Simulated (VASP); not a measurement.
MgO: stress against strain

MgO (rock salt, Fm-3m, 8.906 Å³/atom and stress up to 0.23 GPa in the relaxed cell, cube axes along x, y and z) under a strain ε along a cube axis (axis z), the other axes held. LDA in VASP (plane waves, PAW), 600 eV, 12×12×12 Γ-centred mesh, Gaussian smearing 0.05 eV; ions are relaxed, or left where forces stay under 0.02 eV/Å, within the symmetry of each cell. Stress is positive for a compressed cell.

Here s stands for strain and y for stress zz.

```csv
strain (%),stress zz (GPa)
-3.00,?
-1.50,5.41
-1.00,3.41
-0.50,1.53
0.00,-0.23
0.50,-1.89
1.00,-3.45
1.50,-4.91
```

Fit y of the 7 rows that show it with a straight line. Means: s 0, y -0.019. About the means, the sum of products is -24.050 and the sum of squares of s is 7.0000; the slope is their ratio. Least squares gives y = -0.019 - 3.4357·s. Residuals (row less fit): 0.275, -0.007, -0.169, -0.211, -0.153, 0.005, 0.263; standard error 0.220 (degrees of freedom: 5). The slope gives the elastic constant C11 = 344 ± 8 GPa (± standard error of the fit, which holds the terms cut off).

Question: Predict the withheld y at s = -3.00 from the fit, and compare with the calculation.

Answer: y = -0.019 - 3.4357 × (-3.0) = 10.288 GPa. The calculation gives 12.16 GPa, 1.872 GPa above the prediction (11.0 % of the range of y in the table). The row lies outside the fitted rows, so this is an extrapolation. From the scatter of the fitted rows alone, a prediction at this place has a standard error of 0.342 GPa, so the miss is 5.5 times that.

A polynomial of degree 2 through the 12 other runs of the series gives 12.03 there, so most of the miss is curvature that the fit leaves out. Rows are the converged runs of the series near zero and its far end, less any whose ions stayed unrelaxed beside relaxed ones; series whose fitted rows scatter by over a few per cent of the range, as at a crossing or softening among them, aren't shown in this form. Most that stay on the fit to the last digits aren't either.
